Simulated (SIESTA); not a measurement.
Band structure of a sheet of CdI2 (3 atoms in the cell).

```
CELL_PARAMETERS angstrom
      4.24000     0.00000     0.00000
     -2.12000     3.67195     0.00000
      0.00000     0.00000    17.44736
ATOMIC_POSITIONS crystal
  Cd 0.00030 0.98927 0.50256
  I  0.33322 0.66715 0.59224
  I  0.66648 0.34358 0.40520
```

Method of the run: SIESTA with GGA PBE, numerical atomic orbitals DZP, PseudoDojo PBE standard norm-conserving potentials (rewritten from UPF to PSML).

Settings: XC.functional = GGA; XC.authors = PBE; potentials = PseudoDojo PBE standard; PAO.BasisSize = DZP; PAO.EnergyShift = 0.01 Ry; MeshCutoff = 300 Ry; kgrid.MonkhorstPack = 6 6 1; OccupationFunction = FD; ElectronicTemperature = 0.1 eV; MaxSCFIterations = 150; SCF.Mixer.Method = Pulay; SCF.Mixer.Weight = 0.2; SCF.Mixer.History = 6; SCF.DM.Tolerance = 1.0E-05.

The starting cell was generated: these elements placed on a structure prototype, without a prior relaxation; it need not be a known phase or ordering of this composition. Its atoms were displaced at random. Spin-orbit coupling is off. Values carry the incompleteness of an atom-centred basis.

Q: Predict the gap along the standard path and the places of the band edges.

A: The gap along the path is 2.86 eV, from Γ to M; the smallest direct gap on it is 3.07 eV.

Levels in eV from the top of the valence band on the path, bands 14 to 18:
```
point     14     15     16     17    18
-----  -----  -----  -----  -----  ----
Γ      -0.53  -0.52  -0.05   0.00  3.50
M      -1.63  -1.53  -0.40  -0.21  2.86
K      -2.42  -2.12  -0.60  -0.50  3.66
```

Higher empty bands are left out: an atom-centred basis made for the valence describes them poorly.
